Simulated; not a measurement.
Take CsSnI₃ in the cubic perovskite structure (space group Pm-3m, No. 221; a = 6.130 Å) as the base.

One thing is altered: Re takes the place of Sn on all its sites, then cell and atoms are relaxed.

Levels (PAW): PBEsol (420 eV, without spin-orbit coupling); r2SCAN (500 eV, without spin-orbit coupling).

The geometry is relaxed with PBEsol.

| Item | Result |
|---|---|
| PBEsol largest site moment | 2.07 μB |
| PBEsol magnetic state | ferromagnetic |
| PBEsol pressure | 0.0 GPa |

Q: Predict the largest site moment, magnetic state and pressure from r2SCAN.

A: The largest site moment increases by 0.37 μB (2.07 μB → 2.44 μB); the magnetic state is still ferromagnetic; the pressure goes from zero to 2.7 GPa.

The magnetic state is the one reached from the starting moments; the real material's order can differ, and small cells can't hold many antiferromagnetic ones. Single points use the geometry relaxed with PBEsol. Their cutoffs differ, which shifts pressures a little. Whether these cells are dynamically stable was not tested. As relaxed here, CsReI3 is a hypothetical phase, not in the database extracts checked. Many cubic perovskites are stable only at high temperature; tilts and polar distortions were not tested.
